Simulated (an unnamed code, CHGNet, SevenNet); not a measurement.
# Ti5Si3 (P6₃/mcm, No. 193): properties by level of theory

```csv
level (code),lattice parameter a (Å),c axis length (Å)
CHGNet 0.3.0,7.470,5.170
CHGNet-r²SCAN,7.483,5.098
SevenNet-0,7.477,5.122
PBE-D4 (unnamed code),7.418,5.086
```

The unnamed code's density-functional and Hartree–Fock values are scalar-relativistic unless marked +SOC, with PAW data made under PBE.

Computed values are for the static lattice.

The unnamed code is a quantum-chemistry and plane-wave program.
